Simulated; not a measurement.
Response to strain in BN

Consider BN (space group P6_3/mmc, No. 194; a = 2.506 Å, c = 6.615 Å; layered, stacked along the Cartesian z axis). Axes: x lies along a and z along c of the hexagonal cell.

Strains are applied to the cell and any free atomic positions relax.

All numbers come from PBE-D3(BJ), PAW, 420 eV (spin-orbit coupling left out).

Notes on the quantities. pressure: mean of the normal stresses, compression positive.

```json
[
 {"case": "base", "pressure": "0.0 kbar", "volume per atom": "9.00 Å³", "band gap": "4.24 eV", "smallest direct gap": "4.64 eV"},
 {"case": "uniaxial strain ε_xx = −3.00 %", "pressure": "(withheld)", "volume per atom": "8.73 Å³", "band gap": "4.18 eV", "smallest direct gap": "4.74 eV"},
 {"case": "uniaxial strain ε_xx = −2.40 %", "pressure": "92.2 kbar", "volume per atom": "8.78 Å³", "band gap": "(withheld)", "smallest direct gap": "4.73 eV"},
 {"case": "uniaxial strain ε_xx = −1.80 %", "pressure": "67.9 kbar", "volume per atom": "8.83 Å³", "band gap": "4.21 eV", "smallest direct gap": "4.71 eV"},
 {"case": "uniaxial strain ε_xx = −1.20 %", "pressure": "(withheld)", "volume per atom": "8.89 Å³", "band gap": "4.22 eV", "smallest direct gap": "4.68 eV"},
 {"case": "uniaxial strain ε_xx = −0.60 %", "pressure": "21.9 kbar", "volume per atom": "8.94 Å³", "band gap": "4.23 eV", "smallest direct gap": "4.66 eV"}
]
```

### Question
What belongs in the blanks?

### Answer

- uniaxial strain ε_xx = −3.00 %, pressure: 117.2 kbar
- uniaxial strain ε_xx = −2.40 %, band gap: 4.19 eV
- uniaxial strain ε_xx = −1.20 %, pressure: 44.5 kbar

Whether these cells are dynamically stable was not tested.
